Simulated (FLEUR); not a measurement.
The end of a FLEUR log for RbCo₂As₂ (I4/mmm, 5 atoms in the cell) (DFT, PBEsol, all-electron FLAPW (FLEUR), scalar-relativistic valence):

```
 Iteration:     1   Distance:      27.57088276 me/bohr^3
 Iteration:     2   Distance:      12.70887557 me/bohr^3
 Iteration:     3   Distance:       8.71170297 me/bohr^3
 Instability in determination of fermi-level,
 doubled temperature broading to continue
 Instability in determination of fermi-level,
 doubled temperature broading to continue
 Instability in determination of fermi-level,
 doubled temperature broading to continue
 Instability in determination of fermi-level,
 doubled temperature broading to continue
 Instability in determination of fermi-level,
 doubled temperature broading to continue
   [... lines left out ...]
 Instability in determination of fermi-level,
 doubled temperature broading to continue
 Instability in determination of fermi-level,
 doubled temperature broading to continue
 Instability in determination of fermi-level,
 doubled temperature broading to continue
 Instability in determination of fermi-level,
 doubled temperature broading to continue
 Instability in determination of fermi-level,
 doubled temperature broading to continue
 Instability in determination of fermi-level,
 doubled temperature broading to continue
 Instability in determination of fermi-level,
 doubled temperature broading to continue
**************FLEUR-Error*****************
Error message: Determination of fermi-level did not converge
Error occurred in subroutine: ef_newton
Hint: change temp. broad., set gauss = T, or use finer k mesh
Error from PE:0/1
 Last known location:
```

Main settings of its input:

* **Kmax**: 4.1 1/bohr
* **GmaxXC**: 16.4 1/bohr
* **xcFunctional**: PBEs
* **jspins**: 1
* **l_soc**: F
* **mode**: hist
* **fermiSmearingEnergy**: 0.00367493 Htr
* **mesh (inpgen div1-3)**: 1 1 1
* **inpgen gamma flag**: false
* **Gmax**: 16.4 1/bohr
* **numbands**: 0
* **maxIterBroyd**: 40

**Question.** What can be behind this stop?

**Answer.** The search for the Fermi level failed, and the likely cause is the mesh: a single k-point is far too coarse for a metal, as it leaves only a few discrete levels near the Fermi level. The code doubled the broadening again and again without success, so a finer k-mesh is the first thing to try. More iterations wouldn't help, since the run stopped on this error and not on an iteration limit.

The starting cell comes from a database of computed structures (which also holds hypothetical and non-ambient phases and stackings), without a prior relaxation at this level. Its lattice was rescaled by a random factor within 2.5 % of one. Values depend on the basis (sphere radii, cutoffs, local orbitals), which need not be converged.
